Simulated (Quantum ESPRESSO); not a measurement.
**Input and output of a self-consistent single point for LaTl₃ (Pm-3m, 4 atoms in the cell) (Quantum ESPRESSO)**

Method of the run: LDA (PZ), GBRV 1.5 ultrasoft (LDA) pseudopotentials (plane waves; Quantum ESPRESSO 7.5).

Input as run:

```fortran
&CONTROL
  calculation = 'scf'
  prefix = 'run'
  outdir = './work'
  pseudo_dir = './'
  verbosity = 'high'
  tprnfor = .true.
  tstress = .true.
/
&SYSTEM
  ibrav = 0
  nat = 4
  ntyp = 2
  ecutwfc = 40
  ecutrho = 200
  occupations = 'smearing'
  smearing = 'fd'
  degauss = 0.0099958
/
&ELECTRONS
  conv_thr = 1.0d-9
  mixing_beta = 0.4
/
ATOMIC_SPECIES
La   138.9055  la_lda_v1.uspp.F.UPF
Tl   204.3800  tl_lda_v1.2.uspp.F.UPF
ATOMIC_POSITIONS {crystal}
La    0.000000000    0.000000000    0.000000000
Tl    0.000000000    0.500000000    0.500000000
Tl    0.500000000    0.000000000    0.500000000
Tl    0.500000000    0.500000000    0.000000000
K_POINTS {automatic}
9 9 9  0 0 0
CELL_PARAMETERS {angstrom}
   4.918825000     0.000000000     0.000000000
   0.000000000     4.918825000     0.000000000
   0.000000000     0.000000000     4.918825000
```

Output, abridged:

```
     Message from routine setup:
     using ibrav=0 with symmetry is DISCOURAGED, use correct ibrav instead
     G-vector sticks info
     --------------------
     sticks:   dense  smooth     PW     G-vecs:    dense   smooth      PW
     Sum        1369    1101    325                38401    27609    4385

     bravais-lattice index     =            0
     lattice parameter (alat)  =       9.2952  a.u.
     unit-cell volume          =     803.1205 (a.u.)^3
     number of atoms/cell      =            4
     number of atomic types    =            2
     number of electrons       =        50.00
     number of Kohn-Sham states=           30
     kinetic-energy cutoff     =      40.0000  Ry
     charge density cutoff     =     200.0000  Ry
     scf convergence threshold =      1.0E-09
     mixing beta               =       0.4000
     number of iterations used =            8  plain     mixing
     Exchange-correlation= SLA  PZ   NOGX NOGC
                           (   1   1   0   0   0   0   0)

     crystal axes: (cart. coord. in units of alat)
               a(1) = (   1.000000   0.000000   0.000000 )
               a(2) = (   0.000000   1.000000   0.000000 )
               a(3) = (   0.000000   0.000000   1.000000 )

     reciprocal axes: (cart. coord. in units 2 pi/alat)
               b(1) = (  1.000000  0.000000  0.000000 )
               b(2) = (  0.000000  1.000000  0.000000 )
               b(3) = (  0.000000  0.000000  1.000000 )

     ./la_lda_v1.uspp.F.UPF
     Pseudo is Ultrasoft + core correction, Zval = 11.0
     Using radial grid of  995 points,  8 beta functions with:
     Q(r) pseudized with  8 coefficients,  rinner =    1.700   1.700   1.700
                                                       1.700   1.700   1.700
                                                       1.700

     ./tl_lda_v1.2.uspp.F.UPF
     Pseudo is Ultrasoft + core correction, Zval = 13.0
   [... lines left out ...]
         3        Tl     tau(   3) = (   0.5000000   0.0000000   0.5000000  )
         4        Tl     tau(   4) = (   0.5000000   0.5000000   0.0000000  )

   Crystallographic axes

     site n.     atom                  positions (cryst. coord.)
         1        La     tau(   1) = (  0.0000000  0.0000000  0.0000000  )
         2        Tl     tau(   2) = (  0.0000000  0.5000000  0.5000000  )
         3        Tl     tau(   3) = (  0.5000000  0.0000000  0.5000000  )
         4        Tl     tau(   4) = (  0.5000000  0.5000000  0.0000000  )

     number of k points=    35  Fermi-Dirac smearing, width (Ry)=  0.0100
                       cart. coord. in units 2pi/alat
        k(    1) = (   0.0000000   0.0000000   0.0000000), wk =   0.0027435
        k(    2) = (   0.0000000   0.0000000   0.1111111), wk =   0.0164609
        k(    3) = (   0.0000000   0.0000000   0.2222222), wk =   0.0164609
   [... 32 lines left out ...]

     Dense  grid:    38401 G-vectors     FFT dimensions: (  45,  45,  45)

     Smooth grid:    27609 G-vectors     FFT dimensions: (  40,  40,  40)

     Initial potential from superposition of free atoms

     starting charge      49.9610, renormalised to      50.0000

     negative rho (up, down):  2.264E-01 0.000E+00
     Self-consistent Calculation

     iteration #  1     ecut=    40.00 Ry     beta= 0.40
     Davidson diagonalization with overlap

---- Real-time Memory Report at c_bands before calling an iterative solver
           387 MiB given to the printing process from OS
            94 MiB allocation reported by mallinfo(arena+hblkhd)
------------------
     ethr =  1.00E-02,  avg # of iterations =  1.1

     Threshold (ethr) on eigenvalues was too large:
     Diagonalizing with lowered threshold

     Davidson diagonalization with overlap

---- Real-time Memory Report at c_bands before calling an iterative solver
           450 MiB given to the printing process from OS
           108 MiB allocation reported by mallinfo(arena+hblkhd)
------------------
     ethr =  3.19E-04,  avg # of iterations =  3.1

     negative rho (up, down):  2.098E-01 0.000E+00

     total energy              =    -536.87069267 Ry
     estimated scf accuracy    <       0.16198427 Ry

     iteration #  2     ecut=    40.00 Ry     beta= 0.40
     Davidson diagonalization with overlap

   [... lines left out ...]
     estimated scf accuracy    <       0.00478806 Ry

   [... 8 blocks of this kind left out ...]

     iteration # 12     ecut=    40.00 Ry     beta= 0.40
     Davidson diagonalization with overlap

---- Real-time Memory Report at c_bands before calling an iterative solver
           464 MiB given to the printing process from OS
           120 MiB allocation reported by mallinfo(arena+hblkhd)
------------------
     ethr =  6.75E-12,  avg # of iterations =  9.1

     negative rho (up, down):  2.112E-01 0.000E+00

     total energy              =    -536.92471877 Ry
     estimated scf accuracy    <          1.2E-09 Ry

     iteration # 13     ecut=    40.00 Ry     beta= 0.40
     Davidson diagonalization with overlap

---- Real-time Memory Report at c_bands before calling an iterative solver
           465 MiB given to the printing process from OS
           120 MiB allocation reported by mallinfo(arena+hblkhd)
------------------
     ethr =  2.46E-12,  avg # of iterations =  2.3

     negative rho (up, down):  2.112E-01 0.000E+00
     End of self-consistent calculation

          k = 0.0000 0.0000 0.0000 (  3407 PWs)   bands (ev):

   -22.1706  -5.7664  -5.7664  -5.7664  -0.6926  -0.6926  -0.6926  -0.6836
    -0.5177  -0.5177  -0.3131  -0.3131  -0.3131  -0.1453  -0.1453   0.0130
     0.0772   0.0772   0.0772   1.7981   6.6539   6.6539  10.0290  10.0290
    10.0290  12.2675  12.2675  12.2675  12.6701  12.8830

     occupation numbers
     1.0000   1.0000   1.0000   1.0000   1.0000   1.0000   1.0000   1.0000
     1.0000   1.0000   1.0000   1.0000   1.0000   1.0000   1.0000   1.0000
     1.0000   1.0000   1.0000   1.0000   1.0000   1.0000   0.9983   0.9983
     0.9983   0.0000   0.0000   0.0000   0.0000   0.0000

          k = 0.0000 0.0000 0.1111 (  3427 PWs)   bands (ev):

   -22.1703  -5.7812  -5.7681  -5.7681  -0.6874  -0.6722  -0.6722  -0.6667
    -0.5093  -0.5015  -0.3190  -0.3069  -0.3069  -0.1561  -0.1449   0.0016
     0.0517   0.0517   0.0772   1.8928   6.3542   6.6914  10.0241  10.0241
    10.2446  12.0050  12.1922  12.1922  12.6705  12.8306

     occupation numbers
     1.0000   1.0000   1.0000   1.0000   1.0000   1.0000   1.0000   1.0000
     1.0000   1.0000   1.0000   1.0000   1.0000   1.0000   1.0000   1.0000
     1.0000   1.0000   1.0000   1.0000   1.0000   1.0000   0.9983   0.9983
     0.9916   0.0003   0.0001   0.0001   0.0000   0.0000

   [... 33 blocks of this kind left out ...]

     the Fermi energy is    10.8933 ev

!    total energy              =    -536.92471877 Ry
     estimated scf accuracy    <          8.5E-11 Ry
     smearing contrib. (-TS)   =      -0.01124857 Ry
     internal energy E=F+TS    =    -536.91347020 Ry

     The total energy is F=E-TS. E is the sum of the following terms:
     one-electron contribution =     -64.71593605 Ry
     hartree contribution      =      71.30129448 Ry
     xc contribution           =    -234.49060895 Ry
     ewald contribution        =    -309.00821969 Ry

     convergence has been achieved in  13 iterations

     negative rho (up, down):  2.112E-01 0.000E+00

     Forces acting on atoms (cartesian axes, Ry/au):

     atom    1 type  1   force =     0.00000000    0.00000000    0.00000000
   [... zero for the other atoms too ...]

     Total force =     0.000000     Total SCF correction =     0.000000

     negative rho (up, down):  2.112E-01 0.000E+00
          total   stress  (Ry/bohr**3)                   (kbar)     P=      -61.44
  -0.00041768   0.00000000   0.00000000          -61.44        0.00        0.00
   0.00000000  -0.00041768   0.00000000            0.00      -61.44        0.00
   0.00000000   0.00000000  -0.00041768            0.00        0.00      -61.44

   JOB DONE.
```

The run converged in 13 iterations.

The starting cell comes from a database of computed structures (which also holds hypothetical and non-ambient phases and stackings), without a prior relaxation at this level. Its lattice was rescaled by a random factor within 2.5 % of one. With a pressure of about -6 GPa the cell is away from its equilibrium volume at this level.

Cost on one core of a shared machine: roughly 2 min.
